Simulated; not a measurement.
**Input and output of a self-consistent single point for CuCl (F-43m, 2 atoms in the cell) (unnamed code)**

Method: PBEsol, default PAW files made with PBE (plane waves; the unnamed code).

Input as run:

Unnamed-code input:
```yaml
# CuCl
crystal:
  lattice:
    - [0.00000000, 2.71311500, 2.71311500]
    - [2.71311500, 0.00000000, 2.71311500]
    - [2.71311500, 2.71311500, 0.00000000]
  atoms:
    - { symbol: Cu, position_ang: [0.00000000, 0.00000000, 0.00000000] }
    - { symbol: Cl, position_ang: [1.35655750, 1.35655750, 1.35655750] }
basis:
  ecutwfc: 30.9 Ry
kpoints:
  mp_grid:
    grid: [8, 8, 8]
hamiltonian:
  xc: pbesol
  pseudopotentials:
    kind: paw
scf:
  occupations:
    method: fermi_dirac
    width: 0.0015 Ry
output:
  forces: true
  eigenvalues: true
  stress: true
```

The program printed (abridged):

```
WARN dft: RAYON_NUM_THREADS=1 ignored (pool sized by the plan → 1); use --threads N
Pseudopotentials: kind: paw
Pseudopotential: Cu, paw, valence charge 19
Pseudopotential: Cl, paw, valence charge 7
Crystal: 2 atoms, lattice volume = 39.942 Å³
Basis set: ecut = 420.4159175005146 eV, 749 PW (Γ), exchange–correlation on 54×54×54 points (8 copies of the dense FFT grid, shifted against one another)
Bands: 17, of which v1, the nominal top of the filled ones, is band 13 counted from 1 (12 counted from 0)
Symmetry: 24 space group operations
Space group: F-43m (ITA 216), of the structure as read, at distance tolerance 3.4e-5 Å
k-points: 29 of 512 (time reversal used)
PAW frozen core: Cu, regenerated for the run's functional, and the local potential with it
PAW frozen core: Cl, regenerated for the run's functional, and the local potential with it
Initial density: superposition of atomic densities (neutral atoms: chi_scale 0, normalization atom), corrected by the library's trained network
Initial wavefunctions: pseudopotential atomic-orbital guess
Eigensolver: davidson
Functional: x = pbesol(κ = 0.804, μ = 0.12345679012345678), c = pbesol(β = 0.046)
SCF iter   1: F=—  HF=-7650.284971 eV  |F-HF|=—  |Δ(HF+E_count)|=         —  Δρ=1.10e-2  dr2=3.16e-2  ethr=1.77e-3  ⟨swp⟩=5.8  Hψ=2513  notcnv=0
all-band conjugate gradients solve this SCF's bands
preconditioner: auto → none
SCF iter   2: F=—  HF=-7650.285512 eV  |F-HF|=—  |Δ(HF+E_count)|=   5.40e-4  Δρ=1.14e-2  dr2=3.18e-2  ethr=1.22e-4  ⟨swp⟩=2.1  Hψ=1185  notcnv=0
SCF iter   3: F=—  HF=-7650.277093 eV  |F-HF|=—  |Δ(HF+E_count)|=   8.42e-3  Δρ=3.27e-3  dr2=2.66e-3  ethr=1.22e-4  ⟨swp⟩=2.2  Hψ=803  notcnv=0
SCF iter   4: F=—  HF=-7650.276619 eV  |F-HF|=—  |Δ(HF+E_count)|=   4.74e-4  Δρ=7.72e-4  dr2=1.26e-4  ethr=1.02e-5  ⟨swp⟩=2.6  Hψ=943  notcnv=0
SCF iter   5: F=—  HF=-7650.276627 eV  |F-HF|=—  |Δ(HF+E_count)|=   8.21e-6  Δρ=5.21e-5  dr2=7.26e-7  ethr=4.83e-7  ⟨swp⟩=2.0  Hψ=637  notcnv=0
SCF iter   6: F=—  HF=-7650.276617 eV  |F-HF|=—  |Δ(HF+E_count)|=   1.03e-5  Δρ=1.06e-5  dr2=2.99e-8  ethr=3.85e-10  ⟨swp⟩=6.1  Hψ=2301  notcnv=0
SCF iter   7: F=-7650.276617 eV  HF=-7650.276617 eV  |F-HF|=4.17e-10  |Δ(HF+E_count)|=   3.16e-8  Δρ=1.32e-6  dr2=4.91e-10  ethr=1.15e-10  ⟨swp⟩=2.1  Hψ=1664  notcnv=0
SCF 1 converged in 7 iterations: F = -7650.276617 eV  dr2 = 4.91e-10
SCF converged after 7 iterations
Free energy (F): -7650.276617 eV
Harris-Foulkes:  -7650.276617 eV  (|F-HF|=4.17e-10)
Internal energy: -7650.276617 eV  (E = F + TS)
E sigma→0 (E₀):  -7650.276617 eV
Entropy (-TS):   -0.000000 eV (-0.000 meV/atom)
Fermi energy:    7.328299 eV
--- Per-component energies (eV) ---
  E_band       = -523.398323
  E_kinetic    = 461.069454
  E_local      = -5880.226904  (includes V_loc(G=0)·N_el)
  E_nonlocal   = 438.890739
  E_hartree    = 2582.667777
  E_xc         = -191.714499
  E_vxc        = -232.489837  (∫ρ·V_xc dr)
  E_paw        = -2283.995912  (= ΣΔE_a)
  E_vpaw       = -475.976593  (= ΣTr[D̂ρ^β])
  E_aug_tail   = 0.000364  (compensation charges beyond the density's cutoff)
  E_ewald      = -2777.252270
  E_core_change = 0.284634  (= ΣΔE_core)
  E_smearing   = -0.000000  (= −TS)
  E_closure    = 0.000000  (closes the sum)
  Σ components = -7650.276617   (vs F -7650.276617, Δ=0.00e0)
--- Forces (eV/Å), atoms counted from 1 ---
  atom   1  Cu    -0.00000000     0.00000000    -0.00000000
  atom   2  Cl    -0.00000000     0.00000000    -0.00000000
  max |Σ_I F_I| component: 2.41e-16 eV/Å
--- Stress (GPa, compression-positive) ---
       -3.935976       0.000000      -0.000000
       -0.000000      -3.935976       0.000000
       -0.000000       0.000000      -3.935976
  P = ⅓ Tr σ = -3.9360 GPa (-39.360 kbar)
  The stress holds the Pulay correction. Without it, at fixed plane waves, as pw.x and ABINIT print it: P = -3.9853 GPa
--- Band table (eV; the first three rows and the last of 29) ---
  k-point 0: bands = ["-103.6394", "-61.2187", "-61.2187", "-61.2187", "-9.8201", "2.2321", "2.2321", "2.2321", "5.6212", "5.6212", "7.1105", "7.1105", "7.1105", "7.5205", "13.6971", "13.6971", "13.6971"]
  k-point 1: bands = ["-103.6395", "-61.2188", "-61.2187", "-61.2187", "-9.7586", "1.9250", "2.2363", "2.2363", "5.6122", "5.6122", "6.7253", "7.0376", "7.0376", "8.2021", "13.3499", "13.8951", "13.8951"]
  k-point 2: bands = ["-103.6395", "-61.2189", "-61.2187", "-61.2187", "-9.6044", "1.2863", "2.2438", "2.2438", "5.6125", "5.6125", "6.2649", "6.8550", "6.8550", "9.1958", "13.0182", "14.1959", "14.1959"]
  k-point 28: bands = ["-103.6395", "-61.2191", "-61.2190", "-61.2189", "-9.2241", "1.0966", "1.3985", "2.0189", "5.4287", "5.5282", "5.7928", "5.9897", "6.3222", "12.0456", "12.2422", "14.3836", "14.7421"]
```

The run converged in 7 iterations.

The starting cell has typed, rounded lattice constants, without a prior relaxation at this level. Its lattice was rescaled by up to half a per cent. With a pressure of about -4 GPa the cell is away from its equilibrium volume at this level. The unnamed code's pressure includes its estimate of the finite-basis (Pulay) stress.
